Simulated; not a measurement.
A self-consistent single point of LiH (Fm-3m, 2 atoms in the cell) with the unnamed code.

Method of the run: HSE06, PAW files made with PBE (plane waves; the unnamed code).

```
CELL_PARAMETERS angstrom
      0.00000     2.04919     2.04919
      2.04919     0.00000     2.04919
      2.04919     2.04919     0.00000
ATOMIC_POSITIONS crystal
  Li 0.00000 0.00000 0.00000
  H  0.50000 0.50000 0.50000
```

Reference input (self-consistent single point, DFT, HSE06, plane waves, PAW files made with PBE): basis.ecutwfc = 420 eV; kpoints.mp_grid.grid = 9 9 9; hamiltonian.xc = hse06; hamiltonian.pseudopotentials = {kind: paw} (the program's default PAW files); scf.occupations.method = fixed. This run's input differs from it in these lines:

Unnamed-code input:
```diff
@@ -13,3 +13,3 @@
   mp_grid:
-    grid: [9, 9, 9]
+    grid: [5, 5, 5]
 hamiltonian:
```

Log, with long lists cut:

```
   [... inner SCF lines left out ...]
SCF 1 stopped early in 3 iterations: F = -221.384637 eV  dr2 = 2.28e-4
Functional: x = pbe(κ = 0.804, μ = 0.2195149727645171) + 0.25 (exact − pbe) at short range (hse, ω = 0.20786987370883472 Å⁻¹), c = pbe(β = 0.06672455060314922); HSE06 as pw.x's `hse` composes it (authors' and Libxc's form: `xc: wpbeh`)
Exchange kernel: α = 0.2500, screened, ω = 0.2079 Å⁻¹, Wigner–Seitz truncation, v(0) = 1008.9001 eV·Å³, q-mesh 5×5×5, nearest image of the exchange supercell L = 14.49 Å, pair-density grid 12×12×12, without the augmentation charges, whose exchange [...]
SCF 2 stopped early in 6 iterations: F = -221.527773 eV  dr2 = 2.56e-7
hybrid outer 1: dexx = +7.069e-4 eV, tail = 1.54e-6 eV
Exchange kernel: α = 0.2500, screened, ω = 0.2079 Å⁻¹, Wigner–Seitz truncation, v(0) = 1008.9001 eV·Å³, q-mesh 5×5×5, nearest image of the exchange supercell L = 14.49 Å, pair-density grid 12×12×12, without the augmentation charges, whose exchange [...]
SCF 3 converged in 2 iterations: F = -221.527780 eV  dr2 = 1.29e-9
hybrid outer 2: dexx = +5.676e-9 eV, tail = 2.90e-9 eV, Δε = 1.40e-3 eV (about 8.72e-5 eV left of the loop's levels)
hybrid SCF converged: 2 outer / 8 inner (+3 warm-up), last move |dexx| = 5.68e-9 eV, tail = 2.90e-9 eV
Stability not checked (fock_operator)
Free energy (F): -221.527780 eV
Frozen-core exchange: fock
Internal energy: -221.527780 eV  (E = F + TS)
E sigma→0 (E₀):  -221.527780 eV
Fermi energy:    -0.580302 eV
--- Forces (eV/Å), atoms counted from 1 ---
  atom   1  Li     0.00000000    -0.00000000     0.00000000
  atom   2  H      0.00000000    -0.00000000     0.00000000
--- Stress (GPa, compression-positive) ---
       -2.683519      -0.000000      -0.000000
       -0.000000      -2.683519      -0.000000
       -0.000000       0.000000      -2.683519
  P = ⅓ Tr σ = -2.6835 GPa (-26.835 kbar)
  The stress holds the Pulay correction. Without it, at fixed plane waves, as pw.x and ABINIT print it: P = -2.7556 GPa
```

The run converged, with 11 iterations in all over 3 SCF loops. Against the reference run the free energy stays essentially unchanged (within 1 meV/atom), the pressure stays at -2.68 GPa and the gap on the mesh goes from 4.299 to 5.019 eV.

The starting cell comes from a database of computed structures (which also holds hypothetical and non-ambient phases and stackings), without a prior relaxation at this level. Its lattice was rescaled by a random factor within 2.5 % of one. The unnamed code's pressure includes its estimate of the finite-basis (Pulay) stress. Another mesh or the band path of this cell gives a smaller gap, so this value is not converged in the mesh.
